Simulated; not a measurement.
# Ge2Sb2Te5: response to strain

Base system: Ge2Sb2Te5 in the ordered Kooi stacking, with the Ge layers inside the block and the Sb layers towards its outer faces (space group P-3m1, No. 164; a = 4.294 Å, c = 17.636 Å). Axes: x lies along a and z along c of the hexagonal cell.

Strains are applied to the cell and any free atomic positions relax; under biaxial strain the out-of-plane vector relaxes too.

Computed with DFT with PBE, PAW potentials and a 420 eV plane-wave cutoff, scalar-relativistic without spin-orbit coupling, earlier PAW set.

Computed cases, in order: biaxial strain −1.51 %, plane normal [001], relaxed out of plane; biaxial strain −0.89 %, plane normal [001], relaxed out of plane; the unstrained base; biaxial strain +2.15 %, plane normal [001], relaxed out of plane.

Q: Between which two neighbouring cases does the gap turn between direct and indirect?

A: Between the unstrained base (0.53 eV, indirect, Γ → K–Γ (88 % along)) and biaxial strain +2.15 %, plane normal [001], relaxed out of plane (0.43 eV, direct at Γ). The whole series: biaxial strain −1.51 %, plane normal [001], relaxed out of plane: 0.54 eV, indirect, Γ → K–Γ (88 % along); biaxial strain −0.89 %, plane normal [001], relaxed out of plane: 0.54 eV, indirect, Γ → K–Γ (88 % along); the unstrained base: 0.53 eV, indirect, Γ → K–Γ (88 % along); biaxial strain +2.15 %, plane normal [001], relaxed out of plane: 0.43 eV, direct at Γ.

Spin-orbit coupling, missing from the scalar runs, can matter with Sb and Te. Stability against distortions was not tested.
